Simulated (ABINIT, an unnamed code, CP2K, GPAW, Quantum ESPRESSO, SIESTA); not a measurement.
# Code comparison for FeAl (P1, 2 atoms in the cell)

Self-consistent single point.

```xyz
2
Lattice="2.9100 0.0000 0.0000 0.0000 2.9100 0.0000 0.0000 0.0000 2.9100" Properties=species:S:1:pos:R:3 pbc="T T T"
Al     1.4326     1.4570     1.4704
Fe     0.0224    -0.0020    -0.0154
```

All programs got the same cell, k-point mesh and kind of occupations (in the unnamed code's words: kpoints.mp_grid.grid = 10 10 10; scf.occupations.method = gaussian; scf.occupations.width = 0.136 eV); potentials, basis and cutoffs are each program's usual ones.

```
code                                                                                                                                model  pressure (GPa)  largest force (eV/Å)  k-points       cutoff
----------------  -----------------------------------------------------------------------------------------------------------------------  --------------  --------------------  --------  -----------
CP2K                                                              PBE, GPW, DZVP-MOLOPT-SR-GTH basis, GTH-PBE potentials (GTH_POTENTIALS)           -7.34                 0.387       504  grid 600 Ry
Quantum ESPRESSO                                                                          PBE, PSlibrary ultrasoft (PBE) pseudopotentials           -6.79                 0.388       504        55 Ry
unnamed                                                                                                            PBE, default PAW files           -6.80                 0.383       504      default
GPAW                                                                                         PBE, GPAW PAW datasets PBE (gpaw-data 1.0.1)           -5.61                 0.396       504       850 eV
ABINIT                                                           PBE, norm-conserving pseudopotentials (PseudoDojo nc-sr-05 PBE standard)           -7.02                 0.387       504        45 Ha
SIESTA            GGA PBE, numerical atomic orbitals TZP, PseudoDojo PBE standard norm-conserving potentials (rewritten from UPF to PSML)           -7.83                 0.386       560  grid 300 Ry
```

Size of the force on each atom (eV/Å): Sizes of forces hide their directions. With two atoms in the cell, the exact forces are equal and opposite, so the gap between CP2K's 0.387 and 0.355 is a numerical error of that run, larger than the spread between the programs' largest forces.

```csv
code,Al1,Fe2
CP2K,0.387,0.355
Quantum ESPRESSO,0.388,0.388
unnamed code,0.383,0.383
GPAW,0.396,0.395
ABINIT,0.387,0.387
SIESTA,0.381,0.386
```

The spread over the programs that give each value: pressure within 2.22 GPa; largest force within 0.013 eV/Å.

The starting cell has typed, rounded lattice constants, without a prior relaxation at this level. Its atoms were displaced at random from the sites of space group no. 221. Spin polarisation is off in all runs, so they describe a non-magnetic state, though PBE's ground state for ordered FeAl is ferromagnetic. In the base run, with a pressure of about -7 GPa the cell is away from its equilibrium volume at this level.

**Question.** Why do the programs differ, and what cannot be compared?

**Answer.** Differences of this kind can come from the potentials, where these differ, and from what each basis and cutoff leave unconverged. The valence holds different numbers of electrons (CP2K 19, Quantum ESPRESSO 11, the unnamed code 19, GPAW 11, ABINIT 19, SIESTA 19). The zero of total energies and Fermi levels follows the potentials and each program's conventions, so they are not compared here. CP2K and SIESTA use small atom-centred bases, whose incompleteness enters pressures, forces and empty levels differently from a plane-wave cutoff. The unnamed code's pressure is given at a fixed set of plane waves, as the other plane-wave codes print theirs; with its correction for the finite basis it is -6.73 GPa. The programs reduce the same mesh by symmetry to different extents, which changes the work and not the result. In the pressure, GPAW (by 1.18) and SIESTA (by 1.03) lie more than 1 GPa from the median of the plane-wave programs.

Left out of this page: Elk (not drawn, or without a comparable value); FLEUR (stopped by limits of time or memory).

Keys are those of the unnamed code.
